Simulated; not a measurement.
## TiAl: response to strain

Start from TiAl (space group P4/mmm, No. 123; a = 2.7963 Å, c = 4.0381 Å; relaxed with 0.1 eV smearing). Axes: x, y, z lie along a, b, c of the conventional cell.

Strains are applied to the cell and any free atomic positions relax.

Method: PBEsol (PAW; 420 eV plane waves; without spin-orbit coupling).

Candidates:
(a) uniaxial strain ε_xx = +0.50 %
(b) uniaxial strain ε_xx = +2.00 %
(c) uniaxial strain ε_xx = −1.00 %

Notes on the quantities. energy relative to the base: free energy F.

Order them by energy relative to the base, lowest first.

(a) uniaxial strain ε_xx = +0.50 % (+0.2 meV/atom), (c) uniaxial strain ε_xx = −1.00 % (+1.0 meV/atom), (b) uniaxial strain ε_xx = +2.00 % (+3.9 meV/atom)

Whether these cells are dynamically stable was not tested. All final runs are without spin polarisation.
